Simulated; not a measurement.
Input for SrTiO3/LaAlO3 cubic perovskite (001) superlattice Al4La3Sr5Ti4O24 on SrTiO3, with like interfaces (LaAlO3 held in this type, which need not be the stable form; untilted and non-polar, as the cell's symmetry holds it, where a distortion can lie lower):

Input:
```yaml
crystal:
  lattice:
    - [3.936474429, 0.0, 0.0]
    - [0.0, 3.936474429, 0.0]
    - [0.0, 0.0, 30.718987571]
  atoms:
    - { symbol: Sr, position: [0.0, 0.0, 0.0] }
    - { symbol: O, position: [0.5, 0.5, 0.0] }
    - { symbol: Ti, position: [0.5, 0.5, 0.0640723] }
    - { symbol: O, position: [0.5, 0.0, 0.0640723] }
    - { symbol: O, position: [0.0, 0.5, 0.0640723] }
    - { symbol: Sr, position: [0.0, 0.0, 0.1281447] }
    - { symbol: O, position: [0.5, 0.5, 0.1281447] }
    - { symbol: Ti, position: [0.5, 0.5, 0.192217] }
    - { symbol: O, position: [0.5, 0.0, 0.192217] }
    - { symbol: O, position: [0.0, 0.5, 0.192217] }
    - { symbol: Sr, position: [0.0, 0.0, 0.2562893] }
    - { symbol: O, position: [0.5, 0.5, 0.2562893] }
    - { symbol: Ti, position: [0.5, 0.5, 0.3203617] }
    - { symbol: O, position: [0.5, 0.0, 0.3203617] }
    - { symbol: O, position: [0.0, 0.5, 0.3203617] }
    - { symbol: Sr, position: [0.0, 0.0, 0.384434] }
    - { symbol: O, position: [0.5, 0.5, 0.384434] }
    - { symbol: Ti, position: [0.5, 0.5, 0.4485063] }
    - { symbol: O, position: [0.5, 0.0, 0.4485063] }
    - { symbol: O, position: [0.0, 0.5, 0.4485063] }
    - { symbol: Sr, position: [0.0, 0.0, 0.5125787] }
    - { symbol: O, position: [0.5, 0.5, 0.5125787] }
    - { symbol: Al, position: [0.5, 0.5, 0.574854] }
    - { symbol: O, position: [0.5, 0.0, 0.574854] }
    - { symbol: O, position: [0.0, 0.5, 0.574854] }
    - { symbol: La, position: [0.0, 0.0, 0.6353325] }
    - { symbol: O, position: [0.5, 0.5, 0.6353325] }
    - { symbol: Al, position: [0.5, 0.5, 0.6958109] }
    - { symbol: O, position: [0.5, 0.0, 0.6958109] }
    - { symbol: O, position: [0.0, 0.5, 0.6958109] }
    - { symbol: La, position: [0.0, 0.0, 0.7562893] }
    - { symbol: O, position: [0.5, 0.5, 0.7562893] }
    - { symbol: Al, position: [0.5, 0.5, 0.8167678] }
    - { symbol: O, position: [0.5, 0.0, 0.8167678] }
    - { symbol: O, position: [0.0, 0.5, 0.8167678] }
    - { symbol: La, position: [0.0, 0.0, 0.8772462] }
    - { symbol: O, position: [0.5, 0.5, 0.8772462] }
    - { symbol: Al, position: [0.5, 0.5, 0.9377246] }
    - { symbol: O, position: [0.5, 0.0, 0.9377246] }
    - { symbol: O, position: [0.0, 0.5, 0.9377246] }
basis:
  ecutwfc: 420
  ecutrho_ratio: 4
  xc_grid: 2
kpoints:
  mp_grid: { grid: [9, 9, 2] }
hamiltonian:
  xc: pbe
  dispersion: none
  pseudopotentials: { kind: paw }
scf:
  n_extra_bands: 39
  occupations: { method: fermi_dirac, width: 0.05 }
output:
  forces: true
  stress: true
  eigenstates:
    kpoints:
      - [0, 0, 0]
      - [0, 0, 0.5]
      - [0.5, 0.5, 0]
      - [0.5, 0, 0]
      - [0, 0.5, 0]
    e_range: [-4.0, 6.0]
    localisation: true
relax:
  f_tol: 0.02
  max_steps: 60
  cell: { fix: [a, b, angles], stress_tol: 0.08 }
```

Level of theory: PBE (plane waves to 420 eV, PAW). Scalar-relativistic, without spin–orbit coupling; the runs are not spin-polarised. Its k-point mesh 9×9×2, Fermi–Dirac width 0.05 eV.

Write the closing report of this run, without the band table and long remarks, to eight decimals at most.


```
SCF converged after 7 iterations
Free energy (F): -62303.885139 eV
Harris-Foulkes:  -62303.885139 eV  (|F-HF|=7.42e-10)
Internal energy: -62303.804522 eV  (E = F + TS)
E sigma→0 (E₀):  -62303.844831 eV
Entropy (-TS):   -0.080617 eV (-2.015 meV/atom)
Fermi energy:    9.776135 eV
--- Per-component energies (eV) ---
  E_band       = -758.398911
  E_kinetic    = 7224.938367
  E_local      = -19013.705166  (includes V_loc(G=0)·N_el)
  E_nonlocal   = 2491.576834
  E_hartree    = 7313.909482
  E_xc         = -3634.002580
  E_vxc        = -4156.342110  (∫ρ·V_xc dr)
  E_paw        = -39565.353584  (= ΣΔE_a)
  E_vpaw       = -1932.747468  (= ΣTr[D̂ρ^β])
  E_aug_tail   = 0.059169  (compensation charges beyond the density's cutoff)
  E_ewald      = -17121.227044
  E_smearing   = -0.080617  (= −TS)
  E_closure    = 0.000000  (closes the sum)
  Σ components = -62303.885139   (vs F -62303.885139, Δ=0.00e0)
--- Forces (eV/Å), atoms counted from 1 ---
  atom   1  Sr     0.00000000     0.00000000     0.00039264
  atom   2  O      0.00000000     0.00000000     0.00106925
  atom   3  Ti     0.00000000     0.00000000    -0.00216171
  atom   4  O      0.00000000     0.00000000     0.00087246
  atom   5  O      0.00000000     0.00000000     0.00087246
  atom   6  Sr     0.00000000     0.00000000     0.00098567
  atom   7  O      0.00000000     0.00000000    -0.00292857
  atom   8  Ti     0.00000000     0.00000000     0.00384189
  atom   9  O      0.00000000     0.00000000    -0.00068633
  atom  10  O      0.00000000     0.00000000    -0.00068633
  atom  11  Sr     0.00000000     0.00000000     0.00000000
  atom  12  O      0.00000000    0.00000000     0.00000000
  atom  13  Ti     0.00000000     0.00000000    -0.00384189
  atom  14  O     0.00000000     0.00000000     0.00068633
  atom  15  O      0.00000000     0.00000000     0.00068633
  atom  16  Sr     0.00000000     0.00000000    -0.00098567
  atom  17  O      0.00000000     0.00000000     0.00292857
  atom  18  Ti     0.00000000     0.00000000     0.00216171
  atom  19  O      0.00000000     0.00000000    -0.00087246
  atom  20  O      0.00000000     0.00000000    -0.00087246
  atom  21  Sr     0.00000000     0.00000000    -0.00039264
  atom  22  O      0.00000000     0.00000000    -0.00106925
  atom  23  Al     0.00000000     0.00000000     0.00205939
  atom  24  O      0.00000000     0.00000000    -0.00060525
  atom  25  O      0.00000000     0.00000000    -0.00060525
  atom  26  La     0.00000000     0.00000000    -0.00261945
  atom  27  O      0.00000000     0.00000000     0.00160042
  atom  28  Al    0.00000000     0.00000000     0.00154089
  atom  29  O     0.00000000     0.00000000    -0.00149549
  atom  30  O     0.00000000     0.00000000    -0.00149549
  atom  31  La    0.00000000    0.00000000     0.00000000
  atom  32  O      0.00000000    0.00000000     0.00000000
  atom  33  Al     0.00000000     0.00000000    -0.00154089
  atom  34  O      0.00000000     0.00000000     0.00149549
  atom  35  O     0.00000000     0.00000000     0.00149549
  atom  36  La     0.00000000     0.00000000     0.00261945
  atom  37  O      0.00000000     0.00000000    -0.00160042
  atom  38  Al     0.00000000     0.00000000    -0.00205939
  atom  39  O      0.00000000     0.00000000     0.00060525
  atom  40  O      0.00000000     0.00000000     0.00060525
  max |Σ_I F_I| component: 1.02e-17 eV/Å
--- Stress (GPa, compression-positive) ---
       -3.920375       0.000000       0.000000
        0.000000      -3.920375       0.000000
        0.000000       0.000000      -0.021803
  P = ⅓ Tr σ = -2.6209 GPa (-26.209 kbar)
--- Relaxed structure (7 steps of the walk, 6 accepted, 1 SCFs on fresh bases) ---
  F+E_penalty+E_count = -62303.88513922 eV   max|allowed force component| = 3.842e-3 eV/Å   (the final SCF, on the basis selected at the relaxed cell)
  cell:  # Å, volume = 475.1569 Å³
    - [3.93647443, 0.0, 0.0]
    - [0.0, 3.93647443, 0.0]
    - [0.0, 0.0, 30.66353288]
  atoms:
    - { symbol: Sr, position: [0.0, 0.0, -0.00070670] }
    - { symbol: O, position: [0.50000000, 0.50000000, 3.69489245e-5] }
    - { symbol: Ti, position: [0.50000000, 0.50000000, 0.06247091] }
    - { symbol: O, position: [0.50000000, 0.0, 0.06429883] }
    - { symbol: O, position: [0.0, 0.50000000, 0.06429883] }
    - { symbol: Sr, position: [0.0, 0.0, 0.12751015] }
    - { symbol: O, position: [0.50000000, 0.50000000, 0.12826395] }
    - { symbol: Ti, position: [0.50000000, 0.50000000, 0.19171652] }
    - { symbol: O, position: [0.50000000, 0.0, 0.19226310] }
    - { symbol: O, position: [0.0, 0.50000000, 0.19226310] }
    - { symbol: Sr, position: [0.0, 0.0, 0.25628933] }
    - { symbol: O, position: [0.50000000, 0.50000000, 0.25628933] }
    - { symbol: Ti, position: [0.50000000, 0.50000000, 0.32086214] }
    - { symbol: O, position: [0.50000000, 0.0, 0.32031556] }
    - { symbol: O, position: [0.0, 0.50000000, 0.32031556] }
    - { symbol: Sr, position: [0.0, 0.0, 0.38506851] }
    - { symbol: O, position: [0.50000000, 0.50000000, 0.38431471] }
    - { symbol: Ti, position: [0.50000000, 0.50000000, 0.45010775] }
    - { symbol: O, position: [0.50000000, 0.0, 0.44827983] }
    - { symbol: O, position: [0.0, 0.50000000, 0.44827983] }
    - { symbol: Sr, position: [0.0, 0.0, 0.51328536] }
    - { symbol: O, position: [0.50000000, 0.50000000, 0.51254171] }
    - { symbol: Al, position: [0.50000000, 0.50000000, 0.57405252] }
    - { symbol: O, position: [0.50000000, 0.0, 0.57622885] }
    - { symbol: O, position: [0.0, 0.50000000, 0.57622885] }
    - { symbol: La, position: [0.0, 0.0, 0.63284619] }
    - { symbol: O, position: [0.50000000, 0.50000000, 0.63538143] }
    - { symbol: Al, position: [0.50000000, 0.50000000, 0.69562756] }
    - { symbol: O, position: [0.50000000, 0.0, 0.69627641] }
    - { symbol: O, position: [0.0, 0.50000000, 0.69627641] }
    - { symbol: La, position: [0.0, 0.0, 0.75628933] }
    - { symbol: O, position: [0.50000000, 0.50000000, 0.75628933] }
    - { symbol: Al, position: [0.50000000, 0.50000000, 0.81695110] }
    - { symbol: O, position: [0.50000000, 0.0, 0.81630225] }
    - { symbol: O, position: [0.0, 0.50000000, 0.81630225] }
    - { symbol: La, position: [0.0, 0.0, 0.87973247] }
    - { symbol: O, position: [0.50000000, 0.50000000, 0.87719723] }
    - { symbol: Al, position: [0.50000000, 0.50000000, 0.93852614] }
    - { symbol: O, position: [0.50000000, 0.0, 0.93634981] }
    - { symbol: O, position: [0.0, 0.50000000, 0.93634981] }
```

Cost: very roughly 30 core-minutes.
